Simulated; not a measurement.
Start from FeBr₃ in the ReO3 type structure (space group Pm-3m, No. 221; a = 5.0947 Å; ferromagnetic; a hypothetical phase, not in the database extracts checked).

The values are results of r2SCAN, no SOC, not measurements.

One change was made to it. Results:

```tsv
quantity	base	after
density	3.71 g/cm³	4.35 g/cm³
shortest interatomic distance	4.814 bohr	4.811 bohr
```

**Question.** Which of these changes matches the shifts?
(A) Fe → Pd
(B) Fe → Tl
(C) Br → As

**Answer.** A, Fe → Pd. For comparison, the shortest interatomic distance in the other runs: Fe → Tl gives 5.243 bohr; Br → As gives 4.393 bohr.

Whether these cells are dynamically stable was not tested. As relaxed here, PdBr3, TlBr3 and FeAs3 are hypothetical phases, not in the database extracts checked. No Hubbard U is applied and the magnetic state is the run's own (FeBr3 ferromagnetic); small cells can't hold the antiferromagnetic order that many such compounds have, so gaps and moments can be off. Spin-polarised in the final run: base and FeAs3; the other runs are not. An odd electron count without spin: PdBr3.
